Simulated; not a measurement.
**GaAs: alloy series**

Base system: GaAs in the zinc blende structure (space group F-43m, No. 216; a = 5.667 Å).

The other end (x = 1) is AlAs in the zinc blende structure (space group F-43m, No. 216): 22.88 Å³/atom, gap 1.82 eV.

Al replaces a fraction x of Ga; each row is one arrangement (x, atoms in the cell, starting space group or random), fully relaxed.

All numbers come from an electronic-structure code, r2SCAN, PAW, cutoff 500 eV, no spin-orbit coupling.

Candidates:
(a) x(Al) = 0.5, 8 atoms, P-4m2
(b) x(Al) = 0.5, 8 atoms, Pmn2_1
(c) x(Al) = 0.667, 6 atoms, Imm2
(d) x(Al) = 0.5, 4 atoms, R3m

For the base:

| Quantity | Value |
|---|---|
| Band gap | 0.96 eV |

Question: Order them by band gap, lowest first.

Answer: (d) x(Al) = 0.5, 4 atoms, R3m (1.34 eV), (a) x(Al) = 0.5, 8 atoms, P-4m2 (1.63 eV), (b) x(Al) = 0.5, 8 atoms, Pmn2_1 (1.73 eV), (c) x(Al) = 0.667, 6 atoms, Imm2 (1.80 eV)

Each cell is one ordered arrangement of few atoms, which overstates ordering effects compared with a random alloy. No phonon test of stability was made.
